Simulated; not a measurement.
The starting structures come from a database of crystals and need not be the phases stable at ambient conditions.

 Where the default PAW files enter, the runs use the earlier of the program's two default sets.

**Evanescent states of NaTaO3 (P4/mbm, not sure to be the ambient phase, 10 atoms a cell, 11.9 Å³ an atom) along the normal of (111)**

Level of theory: PBEsol (plane waves, PAW).

The gap is the functional's own, uncorrected, and κ follows it; spin-orbit coupling is left out. Mid-gap values are interpolated between the computed energies.

Energies count from the valence-band top; κ is the least over a 6×6 mesh across the current.

```
E (eV)  κ (1/Å)  where
------  -------  -----
0.06      0.134  off Γ
0.18      0.217      Γ
0.30      0.224      Γ
0.42      0.229      Γ
0.54      0.232      Γ
0.66      0.234      Γ
0.78      0.235      Γ
0.90      0.234      Γ
1.02      0.232      Γ
1.14      0.229      Γ
1.26      0.224      Γ
1.38      0.217      Γ
1.50      0.208      Γ
1.62      0.198      Γ
1.74      0.185      Γ
1.86      0.169      Γ
1.98      0.148      Γ
2.10      0.122      Γ
2.22      0.084      Γ
```

Q: How thick must the barrier be to attenuate the transmission by 10^8 when the electrodes' Fermi level lies at 1.98 eV, and what attenuation does that film give at 1.86 eV?

A: d = 8 ln 10 / (2 × 0.148) = 62.2 Å. At 1.86 eV it gives 8 × 0.169/0.148 = 9.1 decades.
